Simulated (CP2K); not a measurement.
# A self-consistent single point of CaAs2Ru2 (I4/mmm, 5 atoms in the cell) with CP2K

Method of the run: PBEsol, GPW, DZVP-MOLOPT-SR-GTH basis, GTH-PBE potentials (GTH_POTENTIALS) (CP2K).

Input:

```
&GLOBAL
  PROJECT bulk
  RUN_TYPE ENERGY_FORCE
  PRINT_LEVEL MEDIUM
&END GLOBAL
&FORCE_EVAL
  METHOD Quickstep
  STRESS_TENSOR ANALYTICAL
  &DFT
    BASIS_SET_FILE_NAME BASIS_MOLOPT
    POTENTIAL_FILE_NAME GTH_POTENTIALS
    &QS
      METHOD GPW
      EPS_DEFAULT 1E-10
    &END QS
    &MGRID
      CUTOFF 500
      REL_CUTOFF 50
      NGRIDS 5
    &END MGRID
    &SCF
      SCF_GUESS ATOMIC
      EPS_SCF 1E-6
      MAX_SCF 100
      ADDED_MOS 9
      &DIAGONALIZATION
        ALGORITHM STANDARD
      &END DIAGONALIZATION
      &MIXING
        METHOD BROYDEN_MIXING
        ALPHA 0.2
        NBUFFER 8
        BETA 1
      &END MIXING
      &SMEAR ON
        METHOD FERMI_DIRAC
        ELECTRONIC_TEMPERATURE [K] 1160.45
      &END SMEAR
    &END SCF
    &KPOINTS
      SCHEME MONKHORST-PACK 6 6 6
      GAMMA_CENTERED T
    &END KPOINTS
    &XC
      &XC_FUNCTIONAL
        &PBE
          PARAMETRIZATION PBESOL
        &END PBE
      &END XC_FUNCTIONAL
    &END XC
    &PRINT
      &MO
        EIGENVALUES T
        OCCUPATION_NUMBERS T
        NDIGITS 8
        FILENAME mo
        &EACH
          QS_SCF 0
        &END EACH
        ADD_LAST NUMERIC
      &END MO
      &MULLIKEN ON
      &END MULLIKEN
    &END PRINT
  &END DFT
  &SUBSYS
    &CELL
      A 6.02762100 0.00000000 0.00000000
      B 3.08605200 5.17769300 0.00000000
      C -4.55683700 -2.58884600 2.97747100
      PERIODIC XYZ
    &END CELL
    &COORD
      SCALED
      Ca       0.00000000     0.00000000     0.00000000
      As       0.36594000     0.36594000     0.00000000
      As       0.63406000     0.63406000     0.00000000
      Ru       0.25000000     0.75000000     0.50000000
      Ru       0.75000000     0.25000000     0.50000000
    &END COORD
    &KIND Ca
      BASIS_SET DZVP-MOLOPT-SR-GTH
      POTENTIAL GTH-PBE-q10
    &END KIND
    &KIND As
      BASIS_SET DZVP-MOLOPT-SR-GTH
      POTENTIAL GTH-PBE-q5
    &END KIND
    &KIND Ru
      BASIS_SET DZVP-MOLOPT-SR-GTH
      POTENTIAL GTH-PBE-q16
    &END KIND
  &END SUBSYS
  &PRINT
    &FORCES ON
    &END FORCES
    &STRESS_TENSOR ON
    &END STRESS_TENSOR
  &END PRINT
&END FORCE_EVAL
```

Output, abridged:

```
 GLOBAL| Method name                                                        CP2K
 GLOBAL| Project name                                                       bulk
 GLOBAL| Run type                                                   ENERGY_FORCE

 CELL| Volume [angstrom^3]:                                            92.924402
 CELL| Vector a [angstrom]:       6.028     0.000     0.000   |a| =     6.027621
 CELL| Vector b [angstrom]:       3.086     5.178     0.000   |b| =     6.027622
 CELL| Vector c [angstrom]:      -4.557    -2.589     2.977   |c| =     6.027621
 CELL| Angle (b,c), alpha [degree]:                                   139.112166
 CELL| Angle (a,c), beta  [degree]:                                   139.112173
 CELL| Angle (a,b), gamma [degree]:                                    59.203858
 CELL| Numerically orthorhombic:                                              NO
 CELL| Periodicity                                                           XYZ

 DFT| Spin restricted Kohn-Sham (RKS) calculation                            RKS
 DFT| Multiplicity                                                             1
 DFT| Number of spin states                                                    1
 DFT| Charge                                                                   0
 DFT| XC density smoothing                                                  NONE
 DFT| XC derivatives                                                          PW

 QS| Method:                                                                 GPW
 QS| Density plane wave grid type                        NON-SPHERICAL FULLSPACE
 QS| Number of grid levels:                                                    5
 QS| Density cutoff [a.u.]:                                                250.0
 QS| Multi grid cutoff [a.u.]: 1) grid level                               250.0
   [... lines left out ...]
 BRILLOUIN| Wavefunction type                                            COMPLEX
 BRILLOUIN| List of Kpoints [2 Pi/Bohr]                                      112
 BRILLOUIN| Number           Weight            X              Y              Z
 BRILLOUIN|     1           0.00926       -0.33333       -0.33333       -0.33333
 BRILLOUIN|     2           0.00926       -0.33333       -0.33333       -0.16667
 BRILLOUIN|     3           0.00926       -0.33333       -0.33333        0.00000
   [... 109 lines left out ...]
 *******************************************************************************

 Extrapolation method: initial_guess

 Re-scaling the density matrix to get the right number of electrons
                  # Electrons              Trace(P)               Scaling factor
                           52                52.000                        1.000

 Number of electrons:                                                         52
 Number of occupied orbitals:                                                 26
 Number of molecular orbitals:                                                35

 Number of orbital functions:                                                 92
 Number of independent orbital functions:                                     92
 SCF WAVEFUNCTION OPTIMIZATION

  Step     Update method      Time    Convergence         Total energy    Change
     1 NoMix/Diag. 0.20E+00      -     1.62144142      -239.6787721363 -2.40E+02
     2 Broy./Diag. 0.20E+00      -     0.03725806      -241.7693861697 -2.09E+00
     3 Broy./Diag. 0.20E+00      -     0.03187057      -240.0356878577  1.73E+00
     4 Broy./Diag. 0.20E+00      -     0.02439071      -238.6472541239  1.39E+00
     5 Broy./Diag. 0.20E+00      -     0.00597942      -238.5076899072  1.40E-01
     6 Broy./Diag. 0.20E+00      -     0.00517221      -238.5498041251 -4.21E-02
     7 Broy./Diag. 0.20E+00      -     0.00054026      -238.5590495046 -9.25E-03
   [... 3 lines left out ...]
    11 Broy./Diag. 0.20E+00      -     0.00001234      -238.5704965570  4.84E-04
    12 Broy./Diag. 0.20E+00      -     0.00002311      -238.5704524979  4.41E-05
    13 Broy./Diag. 0.20E+00      -     0.00000328      -238.5704373003  1.52E-05
    14 Broy./Diag. 0.20E+00      -     0.00000607      -238.5704566371 -1.93E-05
    15 Broy./Diag. 0.20E+00      -     0.00000007      -238.5704702436 -1.36E-05
  *** SCF run converged in    15 steps ***

  Electronic density on regular grids:        -52.0000000038       -0.0000000038
  Core density on regular grids:               51.9999999958       -0.0000000042
  Total charge density on r-space grids:       -0.0000000080
  Total charge density g-space grids:          -0.0000000080

  Overlap energy of the core charge distribution:               0.00000000138020
  Self energy of the core charge distribution:               -435.34610963052205
  Core Hamiltonian energy:                                    101.63126180761910
  Hartree energy:                                             123.55510577373737
  Exchange-correlation energy:                                -28.40873216601615
  Electronic entropic energy:                                  -0.00199602989555
  Fermi energy:                                                 0.38153057016539

  Total energy:                                              -238.57047024364556
  Total energy (extrapolated to T->0):                       -238.56947222869778

                     Mulliken Population Analysis

 #  Atom  Element  Kind  Atomic population                           Net charge
       1     Ca       1          9.892805                              0.107195
       2     As       2          5.038312                             -0.038312
       3     As       2          5.038317                             -0.038317
       4     Ru       3         16.015281                             -0.015281
       5     Ru       3         16.015285                             -0.015285
 # Total charge                             52.000000                 -0.000000

 ENERGY| Total FORCE_EVAL ( QS ) energy [hartree]           -238.570467292098300

 FORCES| Atomic forces [hartree/bohr]
 FORCES|   Atom     x               y               z               |f|
 FORCES|      1 -2.92825431E-08 -2.47849486E-08  3.19042655E-09   3.84959716E-08
 FORCES|      2  3.71636568E-03  2.11134408E-03  1.04872196E-08   4.27424236E-03
 FORCES|      3 -3.71635081E-03 -2.11130605E-03 -2.53950539E-08   4.27421064E-03
 FORCES|      4  3.16017088E-08  3.67453404E-09 -1.41296283E-08   3.48111561E-08
 FORCES|      5 -1.68889728E-08 -1.67648943E-08  2.58373729E-08   3.51264704E-08
 FORCES| Sum     3.04828438E-10  1.57966110E-10 -9.66308447E-12
 FORCES| Total atomic force                                       3.43463307E-10

 STRESS| Analytical stress tensor [bar]
 STRESS|                        x                   y                   z
 STRESS|      x       -2.45826912237E+04  -2.04329336634E+02  -6.77715683215E-02
 STRESS|      y       -2.04329336634E+02  -2.43395896466E+04  -5.62017500070E-01
 STRESS|      z       -6.77715683215E-02  -5.62017500070E-01  -2.42233895542E+04
 STRESS| 1/3 Trace                                            -2.43818901415E+04
```

The run converged in 15 iterations.

The starting cell comes from a database of computed structures (which also holds hypothetical and non-ambient phases and stackings), without a prior relaxation at this level. Its lattice was rescaled by a random factor within 2.5 % of one. Spin polarisation is off. Values carry the incompleteness of an atom-centred basis. The potentials were made for another functional than the one used.

Cost on one core of a shared machine: roughly 2 min.
